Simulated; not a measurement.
Base system: InP in the zinc blende structure (space group F-43m, No. 216).

```yaml
crystal:
  lattice:
    - [0.00000, 2.97977, 2.97977]
    - [2.97977, 0.00000, 2.97977]
    - [2.97977, 2.97977, 0.00000]
  atoms:
    - { symbol: P, position: [0.75000, 0.75000, 0.75000] }
    - { symbol: In, position: [0.00000, 0.00000, 0.00000] }
```

Cartesian axes are those of the cell as printed.

Computed with plane-wave PAW DFT at the PBE level (unnamed code 420 eV), scalar-relativistic without spin-orbit coupling.

Before the change:

- Band gap = 0.44 eV

Modification: uniaxial stress, 3 GPa tension along x; all other stress components relax to zero.

### Question
Predict the new band gap and strain response.

### Answer
The band gap decreases by 0.22 eV (0.44 eV → 0.22 eV); the strain response (xx, yy, zz) comes out as (+4.97, −1.60, −1.60) %.

Beyond what the load breaks, stability against distortions was not tested. A zero or small gap of InP under uniaxial stress, 3 GPa tension along x can be the functional's error rather than a property of the material.
